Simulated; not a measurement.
A periodic model of amorphous Hf10Zr10O40 on rock-salt TiN (001): The frame is taken from a snapshot of dynamics held at 1440 K (mean kinetic temperature of the stretch 1374 K), run with the CHGNet potential and a short-range wall. O and N atoms were pushed apart under 1.9 Å during the dynamics, to hinder bonds among them. The film was packed at a set density and make-up, and crystal atoms are held in the hot stages. The stretch lasted under a few ps.

```xyz
124
Lattice="8.4938 0.0000 0.0000 0.0000 8.4938 0.0000 0.0000 0.0000 20.3394" Properties=species:S:1:pos:R:3 pbc="T T T"
N      2.3111     2.1931     0.1766
N      0.1899     0.1036     0.1425
N      2.4738     6.3061     0.4605
N      0.0782     4.5405     0.1475
N      6.3590     2.4947    20.1857
N      4.2084     8.4430     0.2467
N      6.4754     6.3526    20.2585
N      4.3140     4.0855     0.3150
N      2.2155     8.2400     2.4822
N      8.4874     2.1378     2.2229
N      2.0791     4.1188     2.1710
N      0.0395     6.1339     2.1564
N      6.4983     8.4730     2.2694
N      4.2941     2.1150     2.1022
N      6.6232     4.1390     2.1644
N      4.4033     6.4292     2.5412
N      2.2431     2.1794     4.3705
N      0.0854     8.2599     4.6630
N      2.2751     6.2559     4.4788
N      8.4926     4.1579     4.7253
N      6.4972     2.0177     4.3650
N      4.4203     8.4600     4.5460
N      6.4905     6.2434     4.3651
N      4.3177     4.0855     4.5594
N      2.3632     8.3628     6.7611
N      0.0980     2.0250     6.8217
N      1.9679     4.2748     6.6850
N      8.4802     6.4150     6.7478
N      6.4567     0.0276     7.0674
N      4.2212     2.1762     6.5438
N      6.2891     4.2274     7.0349
N      4.2727     6.2743     6.6731
Ti     0.0147     2.3236     0.2449
Ti     2.2589     8.4442     0.1850
Ti     0.1921     6.3194    20.1044
Ti     2.0414     4.4302     0.1319
Ti     4.4068     2.1034    20.3015
Ti     6.5114     0.2206     0.3024
Ti     4.2714     6.3027     0.2876
Ti     6.2142     4.3945     0.1135
Ti     0.1629     0.0638     2.4354
Ti     2.3417     2.0466     2.3517
Ti     0.1449     4.1958     2.7099
Ti     2.1597     6.1812     2.5212
Ti     4.5678     0.0143     2.3736
Ti     6.4570     2.0664     1.9846
Ti     4.3147     4.1171     2.4136
Ti     6.7094     6.2096     2.2310
Ti     0.1792     2.0433     4.3812
Ti     2.0944     8.4371     4.3807
Ti     0.0850     6.1913     4.5824
Ti     2.1731     4.1624     4.6305
Ti     4.3092     1.9358     4.5935
Ti     6.5507     0.1662     4.3483
Ti     4.2384     6.2686     4.6109
Ti     6.2788     4.2487     4.6776
Ti     8.4429     8.2228     6.9011
Ti     1.9951     2.0619     6.5938
Ti     8.3689     4.4065     6.6980
Ti     2.1552     6.3643     6.5889
Ti     4.5261     0.0251     6.6767
Ti     6.4339     1.9959     6.8937
Ti     4.1434     3.9614     6.8643
Ti     6.2669     6.3170     6.5979
Hf     4.0604     4.4155    17.6418
Hf     6.1365     2.1029    17.8531
Hf     6.4994     4.5065     9.0241
Hf     2.4439     8.2286     9.0296
Hf     2.0400     4.7305    12.7619
Hf     0.3451     7.1100    11.6646
Hf     5.9952     0.2170    12.5605
Hf     4.7790     2.8073    14.3913
Hf     6.5538     0.1646     9.3212
Hf     5.1296     5.8806    14.5956
Zr     0.5232     4.4490    17.0836
Zr     0.3463     0.1771    18.3296
Zr     0.2731     2.1040    15.4426
Zr     6.2508     6.7141    18.0413
Zr     0.1882     2.2431     9.5513
Zr     8.4259     6.7373    14.8396
Zr     2.0108     1.1232    12.8101
Zr     2.3666     4.4598     9.2278
Zr     3.5081     0.4906    16.4117
Zr     7.5752     3.4288    12.4673
O      2.3777     0.1797    17.9599
O      7.5971     1.2828    11.2871
O      8.3686     6.4080    18.2698
O      4.4380     4.4184     8.9418
O      2.1059     6.2582     8.5995
O      2.1682     1.9943     8.7658
O      5.8779     4.3662    18.2124
O      6.6756     4.3855    11.0264
O      2.0297     1.0183    14.7963
O      8.3571     8.1325    16.1706
O      4.3934     7.2931    15.9970
O      4.8603     1.6828    15.8345
O      3.6031     5.9167    13.3857
O      0.8223     2.7024    13.6395
O      1.1306     5.1129    15.2689
O      1.8483     5.7995    11.0605
O      6.7839     5.8486    16.1333
O      4.0275     0.3985    13.0155
O      7.3218     3.0840    16.4539
O      6.7578     2.3193     8.7467
O      6.4594     4.5031    13.7154
O      6.5666     6.4612     8.6871
O      6.9634     1.8375    13.7617
O      0.2613     4.1919     8.9569
O      8.4816     2.3333    18.5991
O      3.1287     3.1224    13.4333
O      0.9779     3.0017    11.2484
O      0.2144     0.0807     8.9431
O      0.1580     5.4718    12.9183
O      4.0369     2.3165    18.1196
O      6.5313     7.2276    13.8195
O      1.0188     7.8878    13.3131
O      1.7008     2.7988    16.4607
O      4.4898     4.2416    15.6569
O      6.7825     7.4769    11.1395
O      6.6574     0.1832    18.7358
O      2.0870     4.4977    18.3905
O      4.2591     6.2027    18.6074
O      1.7761     0.2360    10.9035
O      4.3607     0.3693     8.9551
```

Level of theory: PBE, scalar-relativistic without spin-orbit coupling (plane waves to 420 eV, PAW). Sampling: a 2×2×1 Γ-centred mesh; Fermi-Dirac width 0.1 eV; no spin polarisation.

**Question.** What static pressure (without the ions' kinetic part) does the frame have on this sampling and cutoff?

**Answer.** 0.72 GPa

**Question.** Give the DFT forces beside those of the CHGNet potential, and the mean absolute difference of the components.

**Answer.** 
| atom | Fx | Fy | Fz | Fx CHGNet | Fy CHGNet | Fz CHGNet |
|---|---|---|---|---|---|---|
| N1 | -1.30 | -0.84 | 0.55 | -1.12 | -0.79 | 0.70 |
| N2 | -0.51 | -0.17 | 0.41 | -0.12 | -0.37 | 0.28 |
| N3 | -4.28 | 0.90 | -1.63 | -3.61 | 0.93 | -0.73 |
| N4 | 0.15 | -3.16 | -0.29 | -0.01 | -2.77 | -0.06 |
| N5 | 0.83 | -3.40 | -0.37 | 1.01 | -3.10 | -0.25 |
| N6 | 2.13 | 0.23 | -0.13 | 1.36 | 0.28 | 0.29 |
| N7 | 0.27 | 1.38 | 0.52 | 0.39 | 1.38 | 0.42 |
| N8 | -0.80 | 2.42 | -0.51 | -0.85 | 1.75 | -0.33 |
| N9 | 0.14 | 2.11 | -2.11 | -0.19 | 1.66 | -1.57 |
| N10 | 1.74 | -0.27 | 1.63 | 1.12 | -0.56 | 1.12 |
| N11 | 1.68 | 0.39 | 1.77 | 1.07 | 0.17 | 1.55 |
| N12 | 2.24 | 2.13 | 1.59 | 2.13 | 2.01 | 1.12 |
| N13 | 1.55 | -0.55 | 1.34 | 1.25 | -0.36 | 0.64 |
| N14 | 1.41 | -0.78 | 1.63 | 0.97 | -0.62 | 1.23 |
| N15 | -1.87 | 1.08 | 0.74 | -1.57 | 0.55 | 0.81 |
| N16 | -0.21 | -1.52 | -1.68 | -0.08 | -1.06 | -1.18 |
| N17 | -0.18 | -2.21 | 1.78 | -0.45 | -1.47 | 1.16 |
| N18 | -0.31 | 2.16 | -0.94 | -0.08 | 1.40 | -0.56 |
| N19 | -1.59 | 0.71 | 1.74 | -1.31 | 0.23 | 1.13 |
| N20 | -0.17 | -0.40 | -0.92 | -0.03 | -0.47 | -0.57 |
| N21 | -0.61 | 1.63 | 1.17 | -0.28 | 1.65 | 0.82 |
| N22 | -0.17 | -0.60 | 0.01 | -0.15 | -0.46 | 0.25 |
| N23 | -0.49 | 0.37 | 1.08 | -0.16 | 0.19 | 0.90 |
| N24 | -0.85 | 0.82 | 0.09 | -0.40 | 0.58 | 0.16 |
| N25 | -1.54 | 0.97 | 0.57 | -0.81 | 0.63 | 0.30 |
| N26 | -0.92 | 0.12 | -1.00 | -0.62 | 0.23 | -0.89 |
| N27 | 1.76 | -1.22 | 1.35 | 1.27 | -0.71 | 0.79 |
| N28 | 0.13 | -2.68 | -0.89 | 0.14 | -1.88 | -0.99 |
| N29 | 0.50 | -1.14 | -0.72 | 0.11 | -0.40 | -0.24 |
| N30 | 0.74 | -2.89 | 1.03 | 0.65 | -2.23 | 0.45 |
| N31 | 0.32 | -0.34 | -3.98 | 0.41 | -0.32 | -3.39 |
| N32 | -0.06 | 0.68 | -0.63 | 0.10 | 0.44 | -0.55 |
| Ti33 | 1.29 | -0.02 | -1.82 | 1.18 | 0.44 | -1.06 |
| Ti34 | 0.76 | 0.74 | 1.49 | 0.55 | 0.74 | 0.71 |
| Ti35 | -0.45 | 1.40 | 3.23 | -0.42 | 1.19 | 2.63 |
| Ti36 | 1.47 | -3.13 | -0.04 | 0.82 | -2.07 | -0.18 |
| Ti37 | -3.15 | -0.18 | 1.67 | -2.49 | -0.26 | 0.54 |
| Ti38 | -0.37 | -1.28 | -0.74 | -0.22 | -1.61 | -0.50 |
| Ti39 | 1.59 | 1.29 | 0.33 | 2.26 | 0.66 | 0.19 |
| Ti40 | 1.92 | -1.03 | 0.33 | 1.23 | 0.38 | 0.20 |
| Ti41 | -1.10 | -0.89 | -1.40 | -0.42 | -0.78 | -1.00 |
| Ti42 | -1.48 | 0.24 | -1.83 | -0.72 | 0.08 | -1.64 |
| Ti43 | -1.00 | -0.96 | -2.31 | -0.67 | -0.70 | -1.84 |
| Ti44 | 0.40 | 0.55 | -1.24 | 0.37 | 0.32 | -1.10 |
| Ti45 | -3.13 | -0.88 | -0.15 | -2.10 | -0.79 | -0.13 |
| Ti46 | -0.86 | 1.75 | 2.16 | -0.41 | 1.56 | 1.96 |
| Ti47 | 0.11 | 0.85 | -0.51 | 0.14 | 0.51 | -0.19 |
| Ti48 | -2.75 | 0.52 | 0.95 | -2.41 | 0.55 | 0.15 |
| Ti49 | -1.37 | -0.19 | 1.17 | -1.03 | -0.08 | 0.88 |
| Ti50 | 1.35 | -0.02 | 2.27 | 1.01 | -0.17 | 1.46 |
| Ti51 | -0.08 | 1.48 | -0.45 | -0.39 | 1.04 | -0.21 |
| Ti52 | 0.53 | 0.18 | -0.37 | 0.34 | 0.20 | -0.16 |
| Ti53 | 0.12 | 1.69 | -1.24 | 0.32 | 1.11 | -0.97 |
| Ti54 | 0.01 | -2.95 | 0.45 | -0.13 | -2.16 | 0.44 |
| Ti55 | 1.38 | 0.72 | -1.19 | 1.24 | 0.31 | -0.65 |
| Ti56 | 1.76 | -1.25 | -0.11 | 0.85 | -0.89 | -0.53 |
| Ti57 | 0.57 | 3.10 | -1.19 | 0.76 | 2.17 | -0.75 |
| Ti58 | 0.54 | -0.43 | 0.81 | 0.33 | -0.17 | 0.52 |
| Ti59 | 1.67 | -1.32 | -0.32 | 0.80 | -1.13 | 0.25 |
| Ti60 | 1.13 | -0.68 | -0.76 | 0.45 | -0.14 | -0.37 |
| Ti61 | -1.98 | -0.15 | -0.24 | -1.48 | -0.22 | -0.09 |
| Ti62 | 0.96 | 2.34 | -2.61 | 0.40 | 1.07 | -1.87 |
| Ti63 | 1.77 | 3.42 | -0.83 | 0.47 | 2.46 | -0.29 |
| Ti64 | 0.89 | 0.63 | 1.00 | 0.28 | 0.45 | 0.65 |
| Hf65 | -3.25 | -0.38 | 0.82 | -2.74 | -0.30 | 0.71 |
| Hf66 | 1.83 | 1.38 | 1.41 | 1.08 | 1.36 | 1.15 |
| Hf67 | -1.30 | 1.66 | 2.13 | -0.59 | 1.03 | 2.24 |
| Hf68 | 0.44 | 2.43 | -0.85 | 0.37 | 1.73 | -0.40 |
| Hf69 | 1.44 | -0.78 | 1.54 | 1.31 | -0.78 | 1.31 |
| Hf70 | -0.46 | -0.02 | -2.71 | -0.48 | 0.16 | -1.97 |
| Hf71 | 1.04 | 0.72 | 1.15 | 0.49 | 0.60 | 0.88 |
| Hf72 | 2.87 | 1.33 | -4.09 | 2.13 | 1.36 | -4.21 |
| Hf73 | -1.54 | -2.70 | -0.48 | -0.89 | -1.80 | -0.31 |
| Hf74 | 1.36 | 1.97 | 0.35 | 1.26 | 1.28 | 0.14 |
| Zr75 | 0.00 | -0.51 | 2.03 | -0.01 | -0.56 | 1.25 |
| Zr76 | 1.09 | 1.12 | -0.61 | 0.84 | 0.88 | -0.70 |
| Zr77 | 0.15 | -3.73 | -1.85 | -0.06 | -3.60 | -1.59 |
| Zr78 | -1.26 | -1.43 | -0.56 | -0.88 | -1.32 | -0.71 |
| Zr79 | 2.42 | -1.74 | 0.05 | 1.54 | -1.54 | 0.10 |
| Zr80 | -2.05 | -0.70 | 0.22 | -1.64 | -0.97 | 0.11 |
| Zr81 | 1.88 | 1.79 | 0.00 | 1.87 | 2.14 | 0.28 |
| Zr82 | -0.07 | -0.65 | -0.17 | 0.20 | -0.99 | 0.27 |
| Zr83 | -4.01 | -1.65 | -0.07 | -3.92 | -1.26 | -0.40 |
| Zr84 | 0.30 | -0.67 | -0.19 | 0.40 | -0.78 | 0.13 |
| O85 | -1.43 | -0.56 | 1.25 | -1.58 | -0.69 | 1.62 |
| O86 | -1.57 | 0.64 | -0.67 | -1.36 | 0.29 | -0.53 |
| O87 | 0.24 | 0.10 | -1.22 | 0.38 | 0.06 | -1.12 |
| O88 | -1.94 | -0.82 | 0.20 | -1.09 | -0.50 | 0.05 |
| O89 | 0.41 | 1.48 | 0.42 | 0.26 | 1.49 | 0.09 |
| O90 | -0.90 | 0.97 | 0.04 | -0.45 | 0.63 | -0.13 |
| O91 | 2.28 | -0.93 | 0.88 | 1.62 | -0.88 | 0.77 |
| O92 | 0.28 | -0.89 | -0.33 | 0.00 | -0.39 | -1.13 |
| O93 | 1.80 | -1.91 | 2.29 | 2.07 | -2.29 | 2.31 |
| O94 | 0.52 | 2.22 | 0.71 | 0.37 | 2.12 | 0.78 |
| O95 | 0.31 | -0.49 | 0.05 | 0.35 | -0.58 | -0.19 |
| O96 | 2.89 | -0.70 | 2.02 | 3.09 | -0.32 | 1.61 |
| O97 | -1.25 | -1.07 | -0.52 | -1.14 | -1.08 | -0.39 |
| O98 | -1.28 | 1.63 | -0.79 | -1.36 | 2.13 | -1.39 |
| O99 | -0.38 | 0.95 | 0.85 | -0.08 | 0.79 | 0.20 |
| O100 | 0.30 | -0.45 | -0.50 | 0.00 | -0.19 | -0.39 |
| O101 | 1.20 | 0.86 | 0.17 | 0.83 | 0.77 | 0.10 |
| O102 | 1.25 | 1.34 | -0.68 | 1.37 | 1.00 | -0.68 |
| O103 | 0.31 | -0.03 | -0.19 | -0.34 | 0.13 | 0.33 |
| O104 | -0.79 | -1.74 | 2.20 | -0.73 | -0.90 | 1.43 |
| O105 | -2.69 | -1.08 | 1.17 | -2.56 | -0.93 | 1.37 |
| O106 | -0.32 | 0.73 | 0.44 | -0.18 | 0.76 | 0.10 |
| O107 | -3.13 | -1.01 | -0.40 | -2.64 | -1.11 | 0.07 |
| O108 | -1.07 | 0.30 | -0.91 | -0.74 | 0.57 | -0.68 |
| O109 | -0.50 | -1.27 | -1.10 | -0.53 | -1.14 | -0.63 |
| O110 | 0.85 | -0.47 | -1.55 | 1.05 | -0.12 | -1.08 |
| O111 | 1.72 | 1.63 | 0.51 | 1.43 | 1.40 | 0.56 |
| O112 | -1.21 | -0.19 | -0.41 | -0.92 | -0.27 | -0.24 |
| O113 | -0.24 | 0.25 | -0.32 | 0.09 | 0.42 | -0.49 |
| O114 | 2.11 | 0.20 | 0.54 | 1.87 | 0.45 | 0.22 |
| O115 | 0.38 | 1.10 | -0.35 | 0.35 | 1.16 | -0.45 |
| O116 | -1.28 | -0.57 | 0.19 | -1.31 | -1.02 | -0.21 |
| O117 | -0.43 | 1.52 | 0.64 | 0.23 | 1.79 | 1.34 |
| O118 | -0.86 | 0.93 | 1.00 | -0.76 | 0.62 | 0.90 |
| O119 | 0.43 | -0.23 | -0.27 | 0.56 | -0.20 | -0.09 |
| O120 | -0.61 | 0.10 | -4.12 | -0.54 | 0.38 | -2.69 |
| O121 | 0.12 | 0.67 | -0.12 | 0.25 | 0.52 | 0.16 |
| O122 | 0.52 | 0.69 | -0.61 | 0.23 | 0.36 | -0.50 |
| O123 | -0.20 | -1.29 | 1.22 | -0.31 | -1.35 | 0.65 |
| O124 | 1.06 | -1.52 | 0.40 | 0.96 | -1.10 | 0.13 |
(forces in eV/Å)
Mean absolute difference 0.324 eV/Å against an r.m.s. DFT component of 1.38 eV/Å.
